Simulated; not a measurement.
Base system: BaF$_{2}$ (space group P6_3/mmc, No. 194; a cell from a computed database, its experimental status unchecked).

```
CELL_PARAMETERS angstrom
      4.35767     0.00000     0.00000
     -2.17884     3.77385     0.00000
      0.00000     0.00000     5.99599
ATOMIC_POSITIONS crystal
  Ba 0.33333 0.66667 0.25000
  Ba 0.66667 0.33333 0.75000
  F  0.00000 0.00000 0.50000
  F  0.00000 0.00000 0.00000
  F  0.66667 0.33333 0.25000
  F  0.33333 0.66667 0.75000
```

The values are results of plane-wave PAW DFT at the PBEsol level (unnamed code 420 eV), no spin-orbit coupling, not measurements.

Carriers are added at fixed cell with a uniform background; the Fermi–Dirac width is that of 300 K.

One change was made to it. Results:

```csv
quantity,base,after
gap between the host's bands,5.98 eV,7.00 eV
Fermi level relative to the doped band's edge (positive inside the band; to 0.05 eV),–,+0.15 eV
gap character,"indirect, Γ → K","indirect, Γ → K"
```

Task: Which of these changes matches the shifts?
A) electrons 3.0×10^21 cm⁻³
B) holes 7.0×10^21 cm⁻³
C) electrons 7.0×10^21 cm⁻³

Result: B, holes 7.0×10^21 cm⁻³. For comparison, the Fermi level from band edge in the other runs: electrons 3.0×10^21 cm⁻³ gives +0.60 eV; electrons 7.0×10^21 cm⁻³ gives +0.95 eV.

Charged cell with a jellium background: band edges are those of the host's band count, energies are not comparable with the neutral cell, and many-body gap narrowing is missing. No phonon test of stability was made.
